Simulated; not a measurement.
The reference is B in a hypothetical α-Ga-type structure relaxed at zero pressure (space group Cmce, No. 64; a = 2.938 Å, b = 5.324 Å, c = 3.264 Å), a metal, unlike the semiconducting boron found at ambient pressure. Axes: x, y, z lie along a, b, c of the conventional cell.

Computed with plane-wave PAW DFT at the PBE level (unnamed code 420 eV), spin-orbit coupling left out.

One change was made to it. Results:

```json
[
 {"quantity": "pressure", "base": "0.0 GPa", "after": "-8.3 GPa"},
 {"quantity": "shortest interatomic distance", "base": "1.762 Å", "after": "1.787 Å"},
 {"quantity": "band gap", "base": "zero", "after": "zero"},
 {"quantity": "space group", "base": "Cmce (No. 64)", "after": "Cmce (No. 64)"}
]
```

Question: What was done to the base?
A) uniaxial strain ε_zz = −1.02 %
B) strain tensor (xx, yy, zz, yz, xz, xy) = (+0.94, −1.08, −0.70, −0.30, −0.04, +0.50) %
C) tensor shear ε_xz = +0.62 %
D) biaxial strain +1.82 %, plane normal [001], out-of-plane cell length relaxed

Answer: D, biaxial strain +1.82 %, plane normal [001]. For comparison, the pressure in the other runs: tensor shear ε_xz = +0.62 % gives 0.0 GPa; uniaxial strain ε_zz = −1.02 % gives 2.7 GPa; strain tensor (xx, yy, zz, yz, xz, xy) = (+0.94, −1.08, −0.70, −0.30, −0.04, +0.50) % gives 2.5 GPa.

For a metal this mesh is rough: anisotropic stresses are uncertain by several tenths of a GPa, and small strain energies follow. No symmetry-breaking start was tried, so stability is untested.
